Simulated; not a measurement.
Here is the system:

A slab with vacuum along the third vector:

```xyz
48
Lattice="2.9638 0.0000 0.0000 0.0000 6.5669 0.0000 0.0000 0.0000 42.0000" Properties=species:S:1:pos:R:3 pbc="T T T"
O      0.0000     0.0000     8.0407
O      1.4819     4.5186     9.2161
O      1.4819     2.0483     9.2161
Ti     0.0000     3.2834     9.5753
Ti     1.4819     0.0000     9.1059
O      0.0000     0.0000    10.6166
O      0.0000     3.2834    11.3765
O      1.4819     1.2930    12.6499
O      1.4819     5.2739    12.6499
Ti     0.0000     0.0000    12.4417
Ti     1.4819     3.2834    12.8158
O      0.0000     3.2834    13.9595
O      0.0000     0.0000    14.7298
O      1.4819     4.5570    16.0131
O      1.4819     2.0099    16.0131
Ti     0.0000     3.2834    16.1900
Ti     1.4819     0.0000    15.8954
O      0.0000     0.0000    17.3042
O      0.0000     3.2834    18.0525
O      1.4819     1.2807    19.3328
O      1.4819     5.2862    19.3328
Ti     0.0000     0.0000    19.1746
Ti     1.4819     3.2834    19.4482
O      0.0000     3.2834    20.6231
O      0.0000     0.0000    21.3769
O      1.4819     4.5642    22.6672
O      1.4819     2.0027    22.6672
Ti     0.0000     3.2834    22.8254
Ti     1.4819     0.0000    22.5518
O      0.0000     0.0000    23.9475
O      0.0000     3.2834    24.6958
O      1.4819     1.2736    25.9869
O      1.4819     5.2933    25.9869
Ti     0.0000     0.0000    25.8099
Ti     1.4819     3.2834    26.1046
O      0.0000     3.2834    27.2702
O      0.0000     0.0000    28.0405
O      1.4819     4.5764    29.3501
O      1.4819     1.9905    29.3501
Ti     0.0000     3.2834    29.5583
Ti     1.4819     0.0000    29.1842
O      0.0000     0.0000    30.6235
O      0.0000     3.2834    31.3834
O      1.4819     1.2352    32.7839
O      1.4819     5.3317    32.7839
Ti     0.0000     0.0000    32.4247
Ti     1.4819     3.2834    32.8941
O      0.0000     3.2834    33.9593
```

Model: 48-atom slab, O32Ti16, 25.5 Å thick at the start, 9x4x1 mesh, Fermi-Dirac 0.025 eV, dipole correction, all atoms relaxed; held to the start's symmetry, so lower structures may exist; no spin, no spin-orbit, no U.

**Question.** What is the computed ionisation potential (bulk valence edge below the top vacuum level) (unnamed code with PBE)?

**Answer.** 6.71 eV

**Question.** What is the computed electron affinity (the ionisation potential less the bulk band gap) (PBE)?

**Answer.** 4.86 eV

**Question.** Give the surface energy (mean of both faces) at the level PBE.

**Answer.** 0.36 J/m²
